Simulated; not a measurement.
Seebeck coefficient (μV/K, mean over directions) of p-type Si₃N₄ (P6_3/m) against carrier density, PBEsol, rigid bands. Computed gap 4.19 eV; densities at which minority carriers matter at this gap, or further valleys turn the trend, are left out. Conductivity mass 1.09 mₑ (harmonic mean over directions), N_v = 6.0e19 cm⁻³ at 300 K.

```
hole density  300 K  500 K
------------  -----  -----
1e16 cm⁻³       960   1032
1e17 cm⁻³       762    834
1e18 cm⁻³       ___    635
3e18 cm⁻³       469    541
1e19 cm⁻³       367    ___
3e19 cm⁻³       275    344
1e20 cm⁻³       180    246
3e20 cm⁻³       107    164
1e21 cm⁻³        56    101
```

Q: Complete the blanks.

A: 
- 1e18 cm⁻³, 300 K: 564
- 1e19 cm⁻³, 500 K: 437

Rigid bands with a gap fixed in temperature, one relaxation time for all states, no polarons or phonon drag, and whether or not such doping can be reached. Spin-orbit coupling is left out; where it splits the top of the valence band, N_v and the p-type Seebeck coefficient come out somewhat high without it.
